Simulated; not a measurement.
Start from FeSi (space group P2_13, No. 198; a = 4.431 Å; ferromagnetic).

Level of theory: r2SCAN, PAW, 500 eV (no spin-orbit coupling).

Base values:

The lattice parameter a comes out as 4.431 Å and the band gap comes out as zero.

Modification: cell and atoms relaxed at a pressure of 18 GPa.

**Question.** Estimate the effect on the lattice parameter a and band gap.

**Answer.** The lattice parameter a falls by 0.099 Å, from 4.431 Å to 4.332 Å; the band gap remains zero.

Both cells are ferromagnetic metals here, with about 1.2 μB per Fe before and 1.1 μB after compression. Real FeSi at ambient pressure is a narrow-gap semiconductor without magnetic order, so the zero gap belongs to the ferromagnetic state and not to the real material; no non-magnetic state is compared. Load acts through the strain it causes; cell and atoms are relaxed under it. No phonon test of stability was made. Competing high-pressure phases were not computed.
